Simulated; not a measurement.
Cost and result by functional for the surface energy, mean of two unlike faces, of the (101) surface of NbP in its 1x1 cell (cut with top plane Nb, bottom plane Nb), outermost plane spacing 0.54 Å in the ideal cut (one of several cuts of this face), in the program (plane waves, PAW). Single points on the PBE structure, on one kind of machine; costs are rough ratios of the slab run's core time (references not counted) to the cheapest single point. r2SCAN's cost holds its higher cutoff (500 against 420 eV). Differences are taken against r2SCAN for comparison alone: no measured value is at hand, so the table doesn't rank accuracy.

Slab: 16 atoms, Nb8P8, 12.0 Å thick at the start; k 12x7x1, smearing 0.1 eV, dipole-corrected; all atoms relaxed; held to the part of the start's symmetry that mesh and held atoms allow; no spin, no spin-orbit, no U. These notes are the PBE run's.

```tsv
functional	relative cost	surface energy, mean of two unlike faces, (J/m²)	less r2SCAN (J/m²)
LDA	1	3.23	0.23
PBEsol	1	3.14	0.13
RPBE	1	2.66	-0.34
r2SCAN	2	3.00	0.00
PBE (the relaxed run's value)	–	2.85	-0.15
```

The values span 0.57 J/m², while the single points' costs differ by a factor of roughly 2. Differences are of unrounded values.

The program is an electronic-structure code.
